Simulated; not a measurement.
Base system: ZnSe in the zinc blende structure (space group F-43m, No. 216).

```yaml
crystal:
  lattice:
    - [0.00000, 2.86650, 2.86650]
    - [2.86650, 0.00000, 2.86650]
    - [2.86650, 2.86650, 0.00000]
  atoms:
    - { symbol: Se, position: [0.75000, 0.75000, 0.75000] }
    - { symbol: Zn, position: [0.00000, 0.00000, 0.00000] }
```

Calculations: unnamed code, PBE, PAW, cutoff 420 eV, spin-orbit coupling left out.

Its conduction minimum is a single valley at Γ with mass 0.090 mₑ.

It is then changed as follows: 0.0942 electrons added to each cell, a density of 2.0×10^21 cm⁻³, with a uniform compensating background at fixed cell and a 300 K Fermi–Dirac width.

**Question.** Where would a parabolic band put the Fermi level, and where does the calculation put it?

**Answer.** k_F = (3π²n)^(1/3) = 0.390 Å⁻¹, so ħ²k_F²/2m is more than 6 eV above the band edge at zero temperature. The calculation gives 1.55 eV (to 0.05 eV): the band is strongly non-parabolic, and the valleys at L also fill at this density.

Charged cell with a jellium background: band edges are those of the host's band count, energies are not comparable with the neutral cell, and many-body gap narrowing is missing. Band values are those at the edges of the band gap. Effective masses come from finite differences of ±0.01 Å⁻¹. Relaxations started from symmetric cells, and stability against distortions was not tested.
